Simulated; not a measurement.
System: MgO (model structure, started from the CsCl type, Pm-3m, No. 221, 2 atoms in the cell). Method: HSE06 form with 10 % exact exchange (plane waves, PAW).

Run with plane-wave cutoff 460 eV, 10×10×10 k mesh, Fermi–Dirac smearing 0.01 eV, scalar-relativistic PAW data made under PBE.

The cell is the one relaxed with PBEsol. Conventional cell: a = 2.6334 Å, b = 2.6334 Å, c = 2.6334 Å, α = 90.00°, β = 90.00°, γ = 90.00°.

```
MgO
1.0
    2.63342     0.00000     0.00000
    0.00000     2.63342     0.00000
    0.00000     0.00000     2.63342
Mg O
1 1
Direct
  0.00000   0.00000   0.00000
  0.50000   0.50000   0.50000
```

Q: List the 5 lowest band energies at Γ above −25 eV (eV, relative to the valence band maximum), grouping those that round alike.

A: At Γ: -19.18, -1.03 (×3), 3.13.

Note: the run warned that its exchange threshold was loose for the stress; the relaxation could raise the start's symmetry but not lower it, so the cell can be a saddle point; cell and atoms aren't relaxed at this level (pressure 1.6 GPa).

A model structure was made by putting elements into a prototype or built by hand; it is no filed structure, need not be a known phase, and can be a saddle point held by its symmetry.

The program is a quantum-chemistry and plane-wave code.
